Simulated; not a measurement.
Input:

End structure of the 2x2 (001) (indexed on the two-atom tetragonal cell) surface of TiAl (cut with top plane Al):

```xyz
20
Lattice="5.6510 0.0000 0.0000 0.0000 5.6510 0.0000 0.0000 0.0000 27.5000" Properties=species:S:1:pos:R:3 pbc="T T T"
Al     0.0000     0.0000     9.7846
Al     0.0000     2.8255     9.7846
Al     2.8255     0.0000     9.7846
Al     2.8255     2.8255     9.7846
Ti     1.4127     1.4127    11.6905
Ti     1.4127     4.2382    11.6905
Ti     4.2382     1.4127    11.6905
Ti     4.2382     4.2382    11.6905
Al     0.0000     0.0000    13.7500
Al     0.0000     2.8255    13.7500
Al     2.8255     0.0000    13.7500
Al     2.8255     2.8255    13.7500
Ti     1.4127     1.4127    15.8095
Ti     1.4127     4.2382    15.8095
Ti     4.2382     1.4127    15.8095
Ti     4.2382     4.2382    15.8095
Al     0.0000     0.0000    17.7154
Al     0.0000     2.8255    17.7154
Al     2.8255     0.0000    17.7154
Al     2.8255     2.8255    17.7154
```

Set-up: 20 atoms, 7.9 Å thick at the start (thin: gaps and levels are the slab's own); mesh 5x5x1; 0.1 eV smearing; dipole correction on; single point; on the structure that PBE left under its start's symmetry; no spin, no spin-orbit, no U.

Problem. Predict the work function of the top face from r2SCAN, at the PBE geometry run with an electronic-structure code.

Solution. 4.15 eV
